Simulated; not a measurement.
A structure of (PbSe)4/(SnSe)16 rock salt (110) superlattice on PbSe (SnSe held in this type, which need not be the stable form) off equilibrium:

```yaml
crystal:
  lattice:
    - [4.39734, 0.00000, 0.00000]
    - [0.00000, 6.21457, 0.00000]
    - [0.00000, 0.00000, 42.52885]
  atoms:
    - { symbol: Pb, position: [0.00000, 0.00000, 0.00000] }
    - { symbol: Se, position: [0.00000, 0.50000, 0.00000] }
    - { symbol: Pb, position: [0.50000, 0.50000, 0.05170] }
    - { symbol: Se, position: [0.50000, 0.00000, 0.05170] }
    - { symbol: Pb, position: [0.00000, 0.00000, 0.10340] }
    - { symbol: Se, position: [0.00000, 0.50000, 0.10340] }
    - { symbol: Pb, position: [0.50000, 0.50000, 0.15509] }
    - { symbol: Se, position: [0.50000, 0.00000, 0.15509] }
    - { symbol: Sn, position: [0.00000, 0.00000, 0.20573] }
    - { symbol: Se, position: [0.00000, 0.50000, 0.20573] }
    - { symbol: Sn, position: [0.50000, 0.50000, 0.25531] }
    - { symbol: Se, position: [0.50000, 0.00000, 0.25531] }
    - { symbol: Sn, position: [0.00000, 0.00000, 0.30488] }
    - { symbol: Se, position: [0.00000, 0.50000, 0.30488] }
    - { symbol: Sn, position: [0.50000, 0.50000, 0.35446] }
    - { symbol: Se, position: [0.50000, 0.00000, 0.35446] }
    - { symbol: Sn, position: [0.00000, 0.00000, 0.40403] }
    - { symbol: Se, position: [0.00000, 0.50000, 0.40403] }
    - { symbol: Sn, position: [0.50000, 0.50000, 0.45361] }
    - { symbol: Se, position: [0.50000, 0.00000, 0.45361] }
    - { symbol: Sn, position: [0.00000, 0.00000, 0.50318] }
    - { symbol: Se, position: [0.00000, 0.50000, 0.50318] }
    - { symbol: Sn, position: [0.50000, 0.50000, 0.55276] }
    - { symbol: Se, position: [0.50000, 0.00000, 0.55276] }
    - { symbol: Sn, position: [0.00000, 0.00000, 0.60234] }
    - { symbol: Se, position: [0.00000, 0.50000, 0.60234] }
    - { symbol: Sn, position: [0.50000, 0.50000, 0.65191] }
    - { symbol: Se, position: [0.50000, 0.00000, 0.65191] }
    - { symbol: Sn, position: [0.00000, 0.00000, 0.70149] }
    - { symbol: Se, position: [0.00000, 0.50000, 0.70149] }
    - { symbol: Sn, position: [0.50000, 0.50000, 0.75106] }
    - { symbol: Se, position: [0.50000, 0.00000, 0.75106] }
    - { symbol: Sn, position: [0.00000, 0.00000, 0.80064] }
    - { symbol: Se, position: [0.00000, 0.50000, 0.80064] }
    - { symbol: Sn, position: [0.50000, 0.50000, 0.85021] }
    - { symbol: Se, position: [0.50000, 0.00000, 0.85021] }
    - { symbol: Sn, position: [0.00000, 0.00000, 0.89979] }
    - { symbol: Se, position: [0.00000, 0.50000, 0.89979] }
    - { symbol: Sn, position: [0.50000, 0.50000, 0.94936] }
    - { symbol: Se, position: [0.50000, 0.00000, 0.94936] }
```

Calculation: PBE (plane waves to 420 eV, PAW). No spin–orbit coupling. Its k-point mesh 7×5×1, Fermi–Dirac width 0.01 eV.

Question: What forces act on the atoms (eV/Å, in the order given)?

Answer: 
```json
[
 {"atom": "Pb1", "Fx": "0.000", "Fy": "0.000", "Fz": "0.108"},
 {"atom": "Se2", "Fx": "0.000", "Fy": "0.000", "Fz": "-0.134"},
 {"atom": "Pb3", "Fx": "0.000", "Fy": "0.000", "Fz": "0.018"},
 {"atom": "Se4", "Fx": "0.000", "Fy": "0.000", "Fz": "0.019"},
 {"atom": "Pb5", "Fx": "0.000", "Fy": "0.000", "Fz": "-0.018"},
 {"atom": "Se6", "Fx": "0.000", "Fy": "0.000", "Fz": "-0.019"},
 {"atom": "Pb7", "Fx": "0.000", "Fy": "0.000", "Fz": "-0.108"},
 {"atom": "Se8", "Fx": "0.000", "Fy": "0.000", "Fz": "0.134"},
 {"atom": "Sn9", "Fx": "0.000", "Fy": "0.000", "Fz": "-0.096"},
 {"atom": "Se10", "Fx": "0.000", "Fy": "0.000", "Fz": "0.139"},
 {"atom": "Sn11", "Fx": "0.000", "Fy": "0.000", "Fz": "-0.009"},
 {"atom": "Se12", "Fx": "0.000", "Fy": "0.000", "Fz": "-0.017"},
 {"atom": "Sn13", "Fx": "0.000", "Fy": "0.000", "Fz": "0.001"},
 {"atom": "Se14", "Fx": "0.000", "Fy": "0.000", "Fz": "0.007"},
 {"atom": "Sn15", "Fx": "0.000", "Fy": "0.000", "Fz": "-0.006"},
 {"atom": "Se16", "Fx": "0.000", "Fy": "0.000", "Fz": "0.001"},
 {"atom": "Sn17", "Fx": "0.000", "Fy": "0.000", "Fz": "-0.001"},
 {"atom": "Se18", "Fx": "0.000", "Fy": "0.000", "Fz": "0.004"},
 {"atom": "Sn19", "Fx": "0.000", "Fy": "0.000", "Fz": "-0.002"},
 {"atom": "Se20", "Fx": "0.000", "Fy": "0.000", "Fz": "0.000"},
 {"atom": "Sn21", "Fx": "0.000", "Fy": "0.000", "Fz": "0.000"},
 {"atom": "Se22", "Fx": "0.000", "Fy": "0.000", "Fz": "0.001"},
 {"atom": "Sn23", "Fx": "0.000", "Fy": "0.000", "Fz": "0.000"},
 {"atom": "Se24", "Fx": "0.000", "Fy": "0.000", "Fz": "0.000"},
 {"atom": "Sn25", "Fx": "0.000", "Fy": "0.000", "Fz": "0.000"},
 {"atom": "Se26", "Fx": "0.000", "Fy": "0.000", "Fz": "0.000"},
 {"atom": "Sn27", "Fx": "0.000", "Fy": "0.000", "Fz": "0.000"},
 {"atom": "Se28", "Fx": "0.000", "Fy": "0.000", "Fz": "-0.001"},
 {"atom": "Sn29", "Fx": "0.000", "Fy": "0.000", "Fz": "0.002"},
 {"atom": "Se30", "Fx": "0.000", "Fy": "0.000", "Fz": "0.000"},
 {"atom": "Sn31", "Fx": "0.000", "Fy": "0.000", "Fz": "0.001"},
 {"atom": "Se32", "Fx": "0.000", "Fy": "0.000", "Fz": "-0.004"},
 {"atom": "Sn33", "Fx": "0.000", "Fy": "0.000", "Fz": "0.006"},
 {"atom": "Se34", "Fx": "0.000", "Fy": "0.000", "Fz": "-0.001"},
 {"atom": "Sn35", "Fx": "0.000", "Fy": "0.000", "Fz": "-0.001"},
 {"atom": "Se36", "Fx": "0.000", "Fy": "0.000", "Fz": "-0.007"},
 {"atom": "Sn37", "Fx": "0.000", "Fy": "0.000", "Fz": "0.009"},
 {"atom": "Se38", "Fx": "0.000", "Fy": "0.000", "Fz": "0.017"},
 {"atom": "Sn39", "Fx": "0.000", "Fy": "0.000", "Fz": "0.096"},
 {"atom": "Se40", "Fx": "0.000", "Fy": "0.000", "Fz": "-0.139"}
]
```
